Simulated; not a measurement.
Given:

End structure of H on the unreconstructed (0001) surface of Ti2AlC (top plane Al), one in a 2x2 cell, started at the site 'bridge Al-Al (span 3.1 Å)':

```yaml
crystal:
  lattice:
    - [6.13200, 0.00000, 0.00000]
    - [-3.06600, 5.31047, 0.00000]
    - [0.00000, 0.00000, 33.00000]
  atoms:
    - { symbol: Al, position: [0.16667, 0.33333, 0.29310] }
    - { symbol: Al, position: [0.16667, 0.83333, 0.29310] }
    - { symbol: Al, position: [0.66667, 0.33333, 0.29310] }
    - { symbol: Al, position: [0.66667, 0.83333, 0.29310] }
    - { symbol: Ti, position: [0.33333, 0.16667, 0.36087] }
    - { symbol: Ti, position: [0.33333, 0.66667, 0.36087] }
    - { symbol: Ti, position: [0.83333, 0.16667, 0.36087] }
    - { symbol: Ti, position: [0.83333, 0.66667, 0.36087] }
    - { symbol: C, position: [0.00000, 0.00000, 0.39608] }
    - { symbol: C, position: [0.00000, 0.50000, 0.39608] }
    - { symbol: C, position: [0.50000, 0.00000, 0.39608] }
    - { symbol: C, position: [0.50000, 0.50000, 0.39608] }
    - { symbol: Ti, position: [0.16667, 0.33333, 0.43058] }
    - { symbol: Ti, position: [0.16667, 0.83333, 0.43058] }
    - { symbol: Ti, position: [0.66667, 0.33333, 0.43058] }
    - { symbol: Ti, position: [0.66667, 0.83333, 0.43058] }
    - { symbol: Al, position: [0.33337, 0.16669, 0.50003] }
    - { symbol: Al, position: [0.33351, 0.66675, 0.49999] }
    - { symbol: Al, position: [0.83310, 0.16680, 0.50003] }
    - { symbol: Al, position: [0.83310, 0.66630, 0.50003] }
    - { symbol: Ti, position: [0.16677, 0.33387, 0.56942] }
    - { symbol: Ti, position: [0.16677, 0.83290, 0.56942] }
    - { symbol: Ti, position: [0.66671, 0.33335, 0.56947] }
    - { symbol: Ti, position: [0.66610, 0.83305, 0.56941] }
    - { symbol: C, position: [0.00096, 0.00048, 0.60362] }
    - { symbol: C, position: [0.99869, 0.49934, 0.60403] }
    - { symbol: C, position: [0.50029, 0.99852, 0.60424] }
    - { symbol: C, position: [0.50029, 0.50178, 0.60424] }
    - { symbol: Ti, position: [0.33720, 0.16860, 0.63878] }
    - { symbol: Ti, position: [0.32836, 0.66418, 0.63941] }
    - { symbol: Ti, position: [0.83427, 0.16393, 0.63926] }
    - { symbol: Ti, position: [0.83427, 0.67034, 0.63926] }
    - { symbol: Al, position: [0.15473, 0.30582, 0.70790] }
    - { symbol: Al, position: [0.15473, 0.84891, 0.70790] }
    - { symbol: Al, position: [0.68600, 0.34300, 0.70591] }
    - { symbol: Al, position: [0.63553, 0.81776, 0.70701] }
    - { symbol: H, position: [0.10633, 0.05317, 0.74305] }
```

Model: 37-atom slab, 13.7 Å thick at the start under the adsorbate, 5x5x1 mesh, Fermi-Dirac 0.1 eV, dipole correction, single point; on the structure that PBE left; no spin, no spin-orbit, no U, no dispersion correction.

More negative is more strongly bound.

Estimate the work function of the top face that r2SCAN, at the PBE geometry returns for this input.

4.28 eV

Estimate the shift of the top vacuum level against the bottom one, relative to the same slab when clean, that r2SCAN, at the PBE geometry returns for this input.

0.073 eV

What change of the work function does r2SCAN, at the PBE geometry give?

0.081 eV
